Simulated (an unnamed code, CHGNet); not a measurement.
For NiGe (Pnma, No. 62; start mp-1099), the machine-learned potential CHGNet 0.3.0 (trained on PBE and PBE+U data) gives:

| Property | Value |
|---|---|
| equilibrium volume per atom | 13.68 Å³/atom |
| formation enthalpy | -0.395 eV/atom |

What does PBE-D4 in the unnamed code (plane waves, PAW) give for the same quantities?


- equilibrium volume per atom: 13.36 Å³/atom (drops by 2.3 %)
- formation enthalpy: -0.368 eV/atom (moves by +0.027 eV/atom)

Changes are worked out from the printed values.

Unless a cell is named, each level is at its own relaxed cell (CHGNet 0.3.0 13.68, PBE-D4 13.36 Å³/atom).

The crystal itself was run without spin with PBE-D4.

Caveats: CHGNet 0.3.0 was trained on energies with corrections fitted to measured formation enthalpies, though none of these applies to Ni, Ge or their compounds with each other; the relaxation could not lower the start's symmetry, so the cell can be a saddle point above a distorted one (CHGNet 0.3.0, PBE-D4). The unnamed code's density-functional and Hartree–Fock values are scalar-relativistic unless marked +SOC, with PAW data made under PBE.

A start named mp-… is a Materials Project structure, which can be a computed phase never made.

The unnamed code is an electronic-structure program.
